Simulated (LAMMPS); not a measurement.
MD of Cu (fcc) at zero pressure, 864 atoms, as a crystal; each row is its own run.

Method: classical MD, pair style meam, file AlSiMgCuFe.meam; code LAMMPS.

| T (K) | enthalpy (eV/atom) |
|---|---|
| 200 | -3.4878 |
| 300 | -3.4614 |
| 610 | -3.3767 |
| 1020 | -3.2584 |
| 1220 | -3.1962 |
| 1430 | -3.1199 |

### Question
Fit a straight line, y = a + b x, to these rows (x is the first column, y the second) and predict the run at x = 810.

### Answer
Least squares gives a = -3.5517 and b = 0.0002949. At x = 810 the fit predicts -3.3128 eV/atom. The run itself gave -3.3210 ± 0.0002 eV/atom, so the fit is 8.2 meV/atom high.

Caution (rows 1220 and 1430): these crystals lie over the melting point of about 1190 K that MEAM AlSiMgCuFe.meam gives, the first only slightly, so they are superheated.
